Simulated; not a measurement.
Sn_O in litharge SnO (start: the O site; 72-site cell, 2×2×2 shifted sampling), charge 0. Computed with PBE-D3(BJ), PAW (plane waves to 420 eV). At this level the perfect crystal has no gap: its band edges overlap by 0.02 eV. O-rich here means equilibrium with O2 gas, a formal limit, since SnO would oxidise to SnO2 there.

```
Quantity                                               Result
--------------------------------------------  ---------------
total energy of the defect cell               -242770.6387 eV
total energy of the perfect cell              -237317.5727 eV
μ(O) in O2 molecule in a box, atoms added −1     -564.9720 eV
μ(Sn) in beta tin, atoms added +1               -6024.5511 eV
Δμ(O), O-rich                                        0.000 eV
Δμ(Sn), O-rich                                      -2.632 eV
```

Work out the formation energy.

E_f = E(defect) − E(perfect) − Σ n μ = -5453.066 − (-5462.211) = 9.14 eV.
